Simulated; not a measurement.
A stack in vacuum: PtS2 (1×1) on HfS2 (1×1), started at parallel, shifted by (2/3,1/3) (HfS2 octahedral (1T); PtS2 octahedral (1T); facing S atop S, which symmetry holds and which is mostly a maximum against sliding; layers strained to one cell).

Methods: PBE+D3(BJ) (plane waves to 420 eV, PAW); PBE+D3(BJ) with spin-orbit coupling (plane waves to 420 eV, PAW); HSE06 (plane waves to 420 eV, PAW). Geometries and values that name no level are of the first. Values not marked SOC have no spin–orbit coupling; PBE gaps are too small against experiment. Its k-point mesh 9×9×1, Fermi–Dirac width 0.01 eV. HSE06 ran on the same mesh; its edges and gaps are taken over the mesh and over extra points off it, mostly where PBE has its edges. A dipole correction is on.

Task: Predict its spacing, binding, gap and band alignment.

Result: The gap between facing atomic planes comes out as 3.44 Å. The step of the vacuum level across the stack (top less bottom) comes out as -0.11 eV, the in-plane strain of PtS2 against the same sheet relaxed alone is +2.2 % and the interaction energy of the frozen layers is -16.4 meV/Å². The interaction energy without the D3 term at this geometry is +3.1 meV/Å². The PBE gap over the mesh and listed points off it is 1.15 eV, indirect (lowest direct gap 1.59 eV) and the valence and conduction edges under the vacuum level of the lower face is 6.30 and 5.15 eV. The HSE06 gap at the same geometry is 1.92 eV, the PBE+SOC gap at the same geometry is 1.10 eV and the valence and conduction offsets, upper less lower, from the shift of the potential inside the sheets comes out as -0.10 and +0.39 eV. The pair of offsets from the separate layers' vacuum levels is 0.00 and +0.48 eV. By the first pair the alignment is type I (straddling), with the narrower gap in HfS2; by the second the valence edges are level, so the type is marginal.
